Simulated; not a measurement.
# How far PBE and r2SCAN part for NbN, pressure 4.2 GPa

The reference is NbN in the rock salt structure (space group Fm-3m, No. 225; a = 4.4213 Å).

(Cell as relaxed with PBE.)

Levels (PAW): PBE (420 eV, scalar-relativistic without spin-orbit coupling); r2SCAN (500 eV, no SOC).

Each level relaxes its own structure.

```json
[
 {"base": "volume per atom", "PBE": "10.80 Å³", "r2SCAN": "10.73 Å³"},
 {"base": "lattice parameter a", "PBE": "4.421 Å", "r2SCAN": "4.411 Å"},
 {"base": "band gap", "PBE": "zero", "r2SCAN": "zero"}
]
```

It is then changed as follows: cell and atoms relaxed at a pressure of 4.2 GPa.

| quantity | PBE | r2SCAN |
|---|---|---|
| lattice parameter a | 4.402 Å | [?] |
| band gap | zero | [?] |

Given the PBE results, estimate those of r2SCAN.


- lattice parameter a, r2SCAN: 4.393 Å
- band gap, r2SCAN: zero

PBE's lattice parameter a lies 0.009 Å above r2SCAN's (0.2 %); the two agree on the band gap. Neither level is exact; r2SCAN is the comparison here, not a measurement.

Load acts through the strain it causes; cell and atoms are relaxed under it. Stability against distortions was not tested. All final runs are without spin polarisation.
